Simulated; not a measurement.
Structures of equal composition on the (113) surface of germanium: 1 pair of surface atoms bonded, C on one of 4 surface atoms, no caps; 1 pair of surface atoms bonded, C on one of 4 atoms under the surface, no caps. The slabs share one bottom face, and each structure is named by its start. These are constructed structures in small cells; real faces may alloy, dewet or reconstruct in larger ones, and not all known structures of the face are among them. Slabs of about 14 Å with all that they carry, Fermi-Dirac smearing of 0.025 eV. Bottom of the slabs: built like the top, H on every dangling bond, free. Relaxed from the named starts with such symmetry as they have, on meshes of like density; energies extrapolated to zero smearing; no spin-orbit coupling, no U. Spin-polarised runs, if any, are marked in brackets, and their order is one that fits the cell; the others ran without spin. Where a second, spin-polarised start was run, the lower counts.

Calculation: PBE (plane waves to 420 eV, PAW).

Q: Order them by energy per 1x1 cell (lowest first) at the level PBE.

A: 1 pair of surface atoms bonded, C on one of 4 surface atoms, no caps (0.000 eV, gap 0.38 eV on the mesh), 1 pair of surface atoms bonded, C on one of 4 atoms under the surface, no caps (0.267 eV, gap 0.27 eV on the mesh)
